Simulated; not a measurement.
**CuAu, response to strain**

The parent structure is CuAu (space group P4/mmm, No. 123; relaxed with 0.1 eV smearing).

```yaml
crystal:
  lattice:
    - [2.86941, 0.00000, 0.00000]
    - [0.00000, 2.86941, 0.00000]
    - [0.00000, 0.00000, 3.64523]
  atoms:
    - { symbol: Cu, position: [0.00000, 0.00000, 0.00000] }
    - { symbol: Au, position: [0.50000, 0.50000, 0.50000] }
```

Cartesian axes are those of the cell as printed.

Strains are applied to the cell and any free atomic positions relax.

All numbers come from PBE, without spin-orbit coupling.

Notes on the quantities. energy relative to the base: free energy F; pressure: mean of the normal stresses, compression positive.

```json
[
 {"change": "base", "energy relative to the base": "0 meV/atom", "pressure": "0.0 GPa", "shortest interatomic distance": "5.154 bohr"},
 {"change": "tensor shear ε_xz = +2.00 %", "energy relative to the base": "+4.4 meV/atom", "pressure": "0.3 GPa", "shortest interatomic distance": "5.082 bohr"},
 {"change": "tensor shear ε_xz = +1.14 %", "energy relative to the base": "+1.4 meV/atom", "pressure": "0.1 GPa", "shortest interatomic distance": "5.113 bohr"},
 {"change": "tensor shear ε_xz = +1.71 %", "energy relative to the base": "+3.2 meV/atom", "pressure": "0.2 GPa", "shortest interatomic distance": "5.092 bohr"},
 {"change": "tensor shear ε_xz = +0.57 %", "energy relative to the base": "+0.4 meV/atom", "pressure": "0.0 GPa", "shortest interatomic distance": "5.133 bohr"},
 {"change": "tensor shear ε_xz = +0.29 %", "energy relative to the base": "+0.1 meV/atom", "pressure": "0.0 GPa", "shortest interatomic distance": "5.144 bohr"},
 {"change": "tensor shear ε_xz = +0.86 %", "energy relative to the base": "+0.8 meV/atom", "pressure": "0.0 GPa", "shortest interatomic distance": "5.123 bohr"},
 {"change": "tensor shear ε_xz = +1.43 %", "energy relative to the base": "[?]", "pressure": "0.1 GPa", "shortest interatomic distance": "[?]"}
]
```

Problem. Some entries are withheld; estimate them.

Solution. 
- tensor shear ε_xz = +1.43 %, energy relative to the base: +2.2 meV/atom
- tensor shear ε_xz = +1.43 %, shortest interatomic distance: 5.102 bohr

Whether these cells are dynamically stable was not tested. All final runs are without spin polarisation.
